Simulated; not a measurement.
Functionals compared on the (001) surface of theta Al2O3 (a metastable polymorph) in its 1x1 cell (cut with top plane O, bottom plane O), outermost plane spacing 0.52 Å in the ideal cut, in the program (plane waves, PAW). The structure was relaxed with PBE; the other rows are single points on it, each with its references at the same level. Cutoff 420 eV (500 eV for r2SCAN). HSE06 used the coarser mesh 5x3x1.

Slab: 30 atoms, Al12O18, 15.3 Å thick at the start; k 9x5x1, smearing 0.025 eV, dipole-corrected; all atoms relaxed; held to the part of the start's symmetry that mesh and held atoms allow; no spin, no spin-orbit, no U. These notes are the PBE run's.

A dash marks a value that is undefined for that row or was read on another mesh.

```json
[
 {"functional": "PBE", "surface energy (J/m²)": "2.30", "ionisation potential (eV)": "7.05", "gap of the slab on its k-mesh (eV)": "3.00", "highest filled level below the top vacuum level (eV)": "6.83", "rough cost of the single point": "–"},
 {"functional": "LDA", "surface energy (J/m²)": "2.79", "ionisation potential (eV)": "7.38", "gap of the slab on its k-mesh (eV)": "2.93", "highest filled level below the top vacuum level (eV)": "7.17", "rough cost of the single point": "roughly 2.9 core-minutes"},
 {"functional": "PBEsol", "surface energy (J/m²)": "2.50", "ionisation potential (eV)": "7.09", "gap of the slab on its k-mesh (eV)": "2.97", "highest filled level below the top vacuum level (eV)": "6.89", "rough cost of the single point": "around 2.9 core-minutes (rough)"},
 {"functional": "RPBE", "surface energy (J/m²)": "2.05", "ionisation potential (eV)": "6.90", "gap of the slab on its k-mesh (eV)": "3.09", "highest filled level below the top vacuum level (eV)": "6.68", "rough cost of the single point": "around 3 core-minutes (rough)"},
 {"functional": "r2SCAN", "surface energy (J/m²)": "2.74", "ionisation potential (eV)": "7.40", "gap of the slab on its k-mesh (eV)": "3.71", "highest filled level below the top vacuum level (eV)": "7.14", "rough cost of the single point": "very roughly 6 core-minutes"},
 {"functional": "HSE06", "surface energy (J/m²)": "2.63", "ionisation potential (eV)": "8.20", "gap of the slab on its k-mesh (eV)": "–", "highest filled level below the top vacuum level (eV)": "–", "rough cost of the single point": "roughly 23 core-minutes"}
]
```

The program is a quantum-chemistry and plane-wave code.
